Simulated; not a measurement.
Input and output of a relaxation of the atoms for the (001) slab of Y (cut from a double-hcp parent of space group no. 194, not yttrium's usual hcp phase; 4 atoms in the cell) (unnamed code).

Method of the run: revPBE, PAW files made with PBE (plane waves; the unnamed code).

```xyz
4
Lattice="3.6212 0.0000 0.0000 -1.8106 3.1361 0.0000 0.0000 0.0000 22.7385" Properties=species:S:1:pos:R:3 pbc="T T T"
Y     -0.0607    -0.0106    15.7391
Y     -0.0584     0.0420     9.8490
Y      0.1740     2.0556     7.1050
Y      1.7557     1.0490    12.7840
```

Reference input (self-consistent single point, DFT, revPBE, plane waves, PAW files made with PBE): basis.ecutwfc = 30.9 Ry; kpoints.mp_grid.grid = 6 6 1; hamiltonian.xc = revpbe; hamiltonian.pseudopotentials = {kind: paw} (an earlier, softer set of the program's PAW files); scf.occupations.method = fermi_dirac; scf.occupations.width = 0.0073 Ry. This run's input differs from it in these lines:

```diff
@@ -25,2 +25,3 @@
     width: 0.0073 Ry
+relax: {}
 output:
```

Log, with long lists cut:

```
   [... SCF lines of the steps left out ...]
relax step   1: F+E_penalty+E_count = -15412.86129889 eV  Δ(F+E_penalty+E_count) = +0.000e0 eV  max|allowed force component| = 2.911e-1 eV/Å  Δτ_max = 0.0000 Å  (11 SCF iters, dr2 threshold 2.50e-6 eV, accepted)
relax step   2: F+E_penalty+E_count = -15412.90861285 eV  Δ(F+E_penalty+E_count) = -4.731e-2 eV  max|allowed force component| = 4.478e-2 eV/Å  Δτ_max = 0.1632 Å  (7 SCF iters, dr2 threshold 5.30e-6 eV, accepted)
relax step   3: F+E_penalty+E_count = -15412.90957570 eV  Δ(F+E_penalty+E_count) = -9.629e-4 eV  max|allowed force component| = 1.228e-2 eV/Å  Δτ_max = 0.0319 Å  (7 SCF iters, dr2 threshold 1.25e-7 eV, accepted)
relax step   4: F+E_penalty+E_count = -15412.90963725 eV  Δ(F+E_penalty+E_count) = -6.155e-5 eV  max|allowed force component| = 8.181e-4 eV/Å  Δτ_max = 0.0074 Å  (6 SCF iters, accepted)
Free energy (F): -15412.909637 eV
Internal energy: -15412.634323 eV  (E = F + TS)
E sigma→0 (E₀):  -15412.771980 eV
Entropy (-TS):   -0.275314 eV (-68.829 meV/atom)
Fermi energy:    3.382987 eV
--- Forces (eV/Å), atoms counted from 1 ---
  atom   1  Y      0.00059791    -0.00013568     0.00062256
  atom   2  Y     -0.00058906     0.00005770     0.00045111
  atom   3  Y     -0.00042655    -0.00002208    -0.00081848
  atom   4  Y      0.00041955     0.00009971    -0.00025677
--- Stress (GPa, compression-positive) ---
       -0.173692       0.000578       0.003643
        0.000578      -0.173882      -0.000263
        0.003643      -0.000263       0.003588
  P = ⅓ Tr σ = -0.1147 GPa (-1.147 kbar)
  The stress holds the Pulay correction. Without it, at fixed plane waves, as pw.x and ABINIT print it: P = -0.1170 GPa
   [... lines left out ...]
  atoms:
    - { symbol: Y, position: [-0.0005377513539357368, 5.573519739007599e-5, 0.6897894127156795] }
    - { symbol: Y, position: [0.0003425896165831013, -3.2522009820710805e-5, 0.4345626639857557] }
    - { symbol: Y, position: [0.33386375403976337, 0.6666452518852519, 0.30989095741427997] }
    - { symbol: Y, position: [0.6663314076975893, 0.33333153492717854, 0.5657569658842847] }
```

The run converged. 

Summary of the result:
```
Property                                                  Value
-----------------------------------------------  --------------
Free energy E − TS (on the zero of these files)  -15412.9096 eV
Fermi level (on the code's own zero)                    3.38 eV
Pressure averaged over the cell with its vacuum       -0.11 GPa
Relaxation steps                                              4
```

The starting cell was generated: these elements placed on a structure prototype, without a prior relaxation; it need not be a known phase or ordering of this composition. The slab is cut from that crystal, and its faces start unrelaxed. Its atoms were displaced at random.

Cost on one core of a shared machine: roughly 90 s.

Keys are those of the unnamed code.
